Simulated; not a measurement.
Bader charge (e) of the atoms of the slab's upper half, from the top down, for a constructed model of the (111) surface of fcc Au, a pseudomorphic layer of Cr in the host's stacking (bottom of the slab: a bare face, its two planes held).

These are PBE (plane waves to 420 eV, PAW) values and carry that method's errors.

Set-up: 7 atoms, 14.3 Å thick at the start; mesh 15x15x1; 0.1 eV smearing; dipole correction on; 2 atoms held, the rest relaxed; symmetry of the start imposed; spin-polarised, ending with about 4.2 μB a cell; orders that need a larger cell were not tried, no spin-orbit, no U. It is one candidate, not shown to be the stable structure of the face.

Task: The atoms and their depths (Å) are Cr7 0.00, Au6 2.21, Au5 4.65, Au4 7.07. Give the Bader charge (e) of each.

Result: Cr7 0.33, Au6 -0.31, Au5 -0.02, Au4 0.00.
